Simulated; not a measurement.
System: TlF (Pbcm, No. 57). Method: PBEsol (plane waves, PAW).

Run with plane-wave cutoff 520 eV, 8×6×6 k mesh (along the axes of the cell as run), Fermi–Dirac smearing 0.01 eV, scalar-relativistic PAW data made under PBE.

Cell (relaxed at this level):

```yaml
crystal:
  lattice:
    - [5.03393, 0.00000, 0.00000]
    - [0.00000, 5.53343, 0.00000]
    - [0.00000, 0.00000, 6.05010]
  atoms:
    - { symbol: Tl, position: [0.25000, 0.51062, 0.25779] }
    - { symbol: Tl, position: [0.75000, 0.98938, 0.25779] }
    - { symbol: Tl, position: [0.25000, 0.01062, 0.74221] }
    - { symbol: Tl, position: [0.75000, 0.48938, 0.74221] }
    - { symbol: F, position: [0.25000, 0.57635, 0.85823] }
    - { symbol: F, position: [0.75000, 0.92365, 0.85823] }
    - { symbol: F, position: [0.25000, 0.07635, 0.14177] }
    - { symbol: F, position: [0.75000, 0.42365, 0.14177] }
```

Give the computed band gap, smallest direct gap on the k points sampled, bulk modulus, pressure derivative B′ of the bulk modulus and Γ–Γ gap.


band gap: 2.79 eV
smallest direct gap on the k points sampled: 2.90 eV
bulk modulus: 13.0 GPa
pressure derivative B′ of the bulk modulus: 11.8
Γ–Γ gap: 4.23 eV

Note: the bulk modulus comes from volumes at which shape and atoms were relaxed; the cell has widely spaced layers and the level no dispersion term, so their spacing and the moduli can rest on weak binding.

Spin–orbit coupling is not included; with these elements it can move the gap by several tenths of an eV or more.

Static lattice: no zero-point or thermal effects.

It cost very roughly 40 core-minutes of CPU time.
